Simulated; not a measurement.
A 121-atom cell of F interstitial in beta Ga2O3, charge −1, off equilibrium (a step of a relaxation). Calculation: PBE, PAW (plane waves to 420 eV). 2×2×2 shifted k-points, no spin polarisation. The relaxation began from host sites, with small random moves. Other starts of this defect can end lower.

```
121
Lattice="12.455 0.000 0.002 0.000 9.250 0.000 -2.785 0.000 11.420" Properties=species:S:1:pos:R:3 pbc="T T T"
Ga     0.016    -0.006     4.531
Ga     1.543     1.535     1.795
Ga     3.300    -0.008     3.919
Ga     4.857     1.590     1.168
Ga     6.234     1.538     4.544
Ga     7.767     0.057     1.814
Ga     9.534     1.544     3.913
Ga    11.041     0.000     1.171
O     -0.981     1.542     4.236
O      1.877    -0.001     0.619
O      1.379     0.002     3.214
O      3.405     1.551     2.515
O      2.955     1.550     5.085
O      5.880    -0.007     1.458
O      5.234    -0.003     4.245
O      8.113     1.542     0.565
O      7.601     1.601     3.235
O      9.677     0.000     2.493
O      9.186    -0.004     5.090
O     12.046     1.549     1.472
Ga    -1.382    -0.008    10.247
Ga     0.143     1.533     7.504
Ga     1.920    -0.024     9.680
Ga     3.435     1.545     6.876
Ga     4.848     1.601    10.238
Ga     6.368    -0.001     7.513
Ga     8.130     1.548     9.632
Ga     9.663     0.007     6.886
O     -2.385     1.545     9.951
O      0.485     0.003     6.338
O     -0.012    -0.006     8.927
O      2.026     1.526     8.155
O      1.577     1.554    10.741
O      4.437     0.003     7.177
O      3.871    -0.042     9.918
O      6.723     1.535     6.339
O      6.201     1.586     8.895
O      8.293    -0.009     8.201
O      7.793     0.005    10.796
O     10.653     1.535     7.183
Ga     0.007     3.086     4.545
Ga     1.544     4.624     1.789
Ga     3.291     3.079     3.916
Ga     4.829     4.625     1.167
Ga     6.250     4.625     4.538
Ga     7.745     3.069     1.850
Ga     9.534     4.621     3.920
Ga    11.056     3.089     1.177
O     -0.983     4.626     4.236
O      1.882     3.076     0.620
O      1.376     3.078     3.216
O      3.455     4.617     2.492
O      2.950     4.631     5.081
O      5.769     3.093     1.438
O      5.243     3.075     4.249
O      8.120     4.622     0.626
O      7.601     4.621     3.230
O      9.687     3.079     2.482
O      9.179     3.086     5.097
O     12.052     4.631     1.462
Ga    -1.379     3.091    10.243
Ga     0.151     4.630     7.500
Ga     1.868     3.130     9.625
Ga     3.434     4.620     6.877
Ga     4.853     4.617    10.248
Ga     6.365     3.089     7.505
Ga     8.127     4.631     9.629
Ga     9.655     3.079     6.892
O     -2.375     4.620     9.961
O      0.499     3.080     6.330
O     -0.021     3.087     8.938
O      2.061     4.622     8.205
O      1.562     4.617    10.795
O      4.430     3.091     7.181
O      3.892     3.088     9.913
O      6.718     4.631     6.341
O      6.220     4.627     8.928
O      8.295     3.077     8.205
O      7.780     3.077    10.799
O     10.653     4.622     7.170
Ga     0.007     6.161     4.535
Ga     1.538     7.714     1.787
Ga     3.307     6.170     3.918
Ga     4.814     7.650     1.165
Ga     6.245     7.704     4.545
Ga     7.772     6.167     1.800
Ga     9.526     7.700     3.916
Ga    11.048     6.162     1.167
O     -0.991     7.706     4.237
O      1.893     6.165     0.624
O      1.378     6.176     3.221
O      3.462     7.705     2.495
O      2.957     7.715     5.090
O      5.827     6.163     1.462
O      5.246     6.164     4.238
O      8.066     7.669     0.628
O      7.607     7.705     3.232
O      9.692     6.171     2.492
O      9.171     6.172     5.086
O     12.057     7.706     1.468
Ga    -1.381     6.162    10.255
Ga     0.149     7.710     7.497
Ga     1.901     6.173     9.630
Ga     3.431     7.716     6.879
Ga     4.793     7.709    10.273
Ga     6.371     6.158     7.508
Ga     8.131     7.709     9.636
Ga     9.660     6.165     6.892
O     -2.386     7.707     9.951
O      0.486     6.160     6.333
O     -0.007     6.168     8.928
O      2.059     7.711     8.204
O      1.542     7.651    10.792
O      4.435     6.168     7.183
O      3.857     6.171     9.952
O      6.712     7.710     6.330
O      6.210     7.712     8.942
O      8.288     6.172     8.194
O      7.777     6.167    10.796
O     10.663     7.713     7.181
F      6.195     0.823    -0.013
```

Task: Which atoms (counted from 1) feel the largest forces, and how much energy is released by the end of this relaxation?

Result: 
```
atom     Fx     Fy     Fz  size (eV/Å)
----  -----  -----  -----  -----------
O14   -2.86  -4.97   7.75         9.64
O35    1.68  -3.01  -6.72         7.56
F121   0.15   5.85  -1.03         5.95
O16    2.99   1.13   2.60         4.12
O33   -3.26   1.24  -0.57         3.53
Ga4   -1.06  -1.41  -0.54         1.85
```
Relaxation lowers the energy by 5.77 eV.
